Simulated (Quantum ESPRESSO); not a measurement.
Quantum ESPRESSO run on ReTc (P3m1, 2 atoms in the cell): self-consistent single point.

Computed with PBEsol, GBRV 1.5 ultrasoft (PBESOL) pseudopotentials (plane waves; Quantum ESPRESSO).

```
ReTc
1.0
    2.74105     0.00000     0.00000
   -1.37053     2.37382     0.00000
    0.00000     0.00000     4.42695
Tc Re
1 1
Cartesian
  1.37053   0.79127   0.05000
  0.00000   0.00000   2.21347
```

Reference input (self-consistent single point, DFT, PBEsol, plane waves, GBRV 1.5 ultrasoft (PBESOL) pseudopotentials): ecutwfc = 40 Ry; ecutrho = 320 Ry; occupations = smearing; smearing = fd; degauss = 0.0073499 Ry; potentials = {Tc: tc_pbesol_v1.uspp.F.UPF, Re: re_pbesol_v1.2.uspp.F.UPF}; K_POINTS = automatic 8 8 5 0 0 0; conv_thr = 1e-10 Ry; mixing_beta = 0.4. This run's input differs from it in these lines:

```diff
@@ -18,3 +18,3 @@
  smearing = 'fd',
- degauss = 0.0073499,
+ degauss = 0.00147,
 /
@@ -31,3 +31,3 @@
 K_POINTS {automatic}
-8 8 5  0 0 0
+10 10 6  0 0 0
```

Output (repeated stretches shortened):

```
     Self-consistent Calculation

     iteration #  1     ecut=    40.00 Ry     beta= 0.40

---- Real-time Memory Report at c_bands before calling an iterative solver
           217 MiB given to the printing process from OS
            44 MiB allocation reported by mallinfo(arena+hblkhd)
------------------

     negative rho (up, down):  2.782E-01 0.000E+00

     total energy              =    -364.47760448 Ry
     estimated scf accuracy    <       1.00424735 Ry

     iteration #  2     ecut=    40.00 Ry     beta= 0.40

---- Real-time Memory Report at c_bands before calling an iterative solver
   [... lines left out ...]
           240 MiB given to the printing process from OS
            54 MiB allocation reported by mallinfo(arena+hblkhd)
------------------

     negative rho (up, down):  2.773E-01 0.000E+00

     total energy              =    -364.56163125 Ry
     estimated scf accuracy    <          1.5E-09 Ry

     iteration # 13     ecut=    40.00 Ry     beta= 0.40

---- Real-time Memory Report at c_bands before calling an iterative solver
           240 MiB given to the printing process from OS
            54 MiB allocation reported by mallinfo(arena+hblkhd)
------------------

     negative rho (up, down):  2.773E-01 0.000E+00
     End of self-consistent calculation

     the Fermi energy is    23.5669 ev

!    total energy              =    -364.56163126 Ry
     estimated scf accuracy    <          4.5E-11 Ry
     smearing contrib. (-TS)   =      -0.00013459 Ry
     internal energy E=F+TS    =    -364.56149667 Ry

     convergence has been achieved in  13 iterations

     negative rho (up, down):  2.773E-01 0.000E+00

     Forces acting on atoms (cartesian axes, Ry/au):

     atom    1 type  1   force =     0.00000000    0.00000000   -0.00140007
     atom    2 type  2   force =     0.00000000    0.00000000    0.00140007

     Total force =     0.001980     Total SCF correction =     0.000012

     negative rho (up, down):  2.773E-01 0.000E+00
          total   stress  (Ry/bohr**3)                   (kbar)     P=      -33.48
  -0.00019827  -0.00000000   0.00000000          -29.17       -0.00        0.00
  -0.00000000  -0.00019827  -0.00000000           -0.00      -29.17       -0.00
   0.00000000  -0.00000000  -0.00028617            0.00       -0.00      -42.10

   JOB DONE.
```

The run converged in 13 iterations. Against the reference run the free energy goes up by 10.5 meV/atom, the pressure goes from -3.01 to -3.35 GPa and the largest force goes from 0.217 to 0.036 eV/Å. Smearing and k-mesh change together here, so these shifts can't be put down to either alone. A 10 10 6 mesh is coarse for so narrow a smearing in a metal, so the new values, the force above all, aren't shown to be converged or better than the reference's.

The starting cell comes from a database of computed structures (which also holds hypothetical and non-ambient phases and stackings), without a prior relaxation at this level. Its lattice was rescaled by up to half a per cent. One atom was moved a little off its site on purpose. Spin polarisation is off. With a pressure of about -3 GPa the cell is away from its equilibrium volume at this level.
